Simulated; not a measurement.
Starting structure for a constructed model of the (110) surface of bcc Mo, a pseudomorphic layer of Pd in the host's stacking (bottom of the slab: a bare face, its two planes held).

```
CELL_PARAMETERS angstrom
      2.73735     0.00000     0.00000
     -0.91245     2.58080     0.00000
      0.00000     0.00000    30.00000
ATOMIC_POSITIONS crystal
  Mo 0.50000 0.50000 0.27027
  Mo 0.00000 0.00000 0.34477
  Mo 0.50000 0.50000 0.41927
  Mo 0.00000 0.00000 0.49377
  Mo 0.50000 0.50000 0.56828
  Mo 0.00000 0.00000 0.64278
  Pd 0.50000 0.50000 0.72973
```

Calculation: PBE (plane waves to 420 eV, PAW).

Slab: 7 atoms, 13.8 Å thick at the start with caps and adatoms (thin: gaps and levels are the slab's own); k 14x14x1, smearing 0.1 eV, dipole-corrected; 2 atoms held, the rest relaxed; start symmetry kept, larger cells not searched; no spin, no spin-orbit, no U. Held atoms (counted from 1): 1, 2.

Which atoms move most when this structure relaxes, how far, and what energy is gained?

the energy falls by 0.42 eV. It is one candidate, not shown to be the stable structure of the face. Moves over a fifth of the largest (Å, atoms counted from 1):

| atom | Δx | Δy | Δz |
|---|---|---|---|
| Pd7 | 0.00 | 0.00 | -0.48 |

Path of the relaxation:

| step | E − E_final (eV) | largest force component (eV/Å) |
|---|---|---|
| 1 | 0.423 | 1.380 |
| 2 | 0.097 | 0.787 |
| 3 | 0.012 | 0.238 |
| 4 | 0.000 | 0.015 |
| 5 | 0.000 | 0.015 |
